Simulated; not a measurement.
## Effect of x(Cd) = 0.25, 8 atoms, C2/m on Sn

The parent structure is Sn (space group I4_1/amd, No. 141; a = 5.8862 Å, c = 3.1837 Å).

The other end (x = 1) is Cd (space group I4_1/amd, No. 141; a hypothetical phase, not in the database extracts checked): 24.55 Å³/atom, gap zero; this end may not be an ambient phase.

Perturbation: Cd replaces 25.0 % of the Sn, ordered in a cell of 8 atoms (starting symmetry C2/m) and fully relaxed.

Calculations: plane-wave PAW DFT at the r2SCAN level (unnamed code 500 eV), no spin-orbit coupling. k-mesh 9×9×7 (Γ-centred); smearing 0.05 eV (Fermi–Dirac), for the changed cell.

The density grows by 0.18 g/cm³ (7.15 g/cm³ → 7.33 g/cm³) and the shortest interatomic distance shrinks by 0.0835 Å (3.049 Å → 2.965 Å). The band gap stays zero and the mixing energy amounts to 0.00 eV/atom (to 0.01 eV only: unlike meshes or grids) (against an end that may be hypothetical).

Final structure:

```
CELL_PARAMETERS angstrom
      5.68574    -2.78035     0.00000
      5.68574     2.78035     0.00000
     -0.59959     0.00000     6.71601
ATOMIC_POSITIONS crystal
  Sn 0.81044 0.81044 0.06390
  Sn 0.06674 0.06674 0.31335
  Cd 0.30797 0.30797 0.55358
  Sn 0.55277 0.55277 0.80668
  Sn 0.93326 0.93326 0.68665
  Sn 0.18956 0.18956 0.93610
  Sn 0.44723 0.44723 0.19332
  Cd 0.69203 0.69203 0.44642
```

Cost of the whole job for the changed cell (relaxation, final SCF and bands): roughly 40 core-minutes.

Each cell is one ordered arrangement of few atoms, which overstates ordering effects compared with a random alloy. Whether these cells are dynamically stable was not tested.
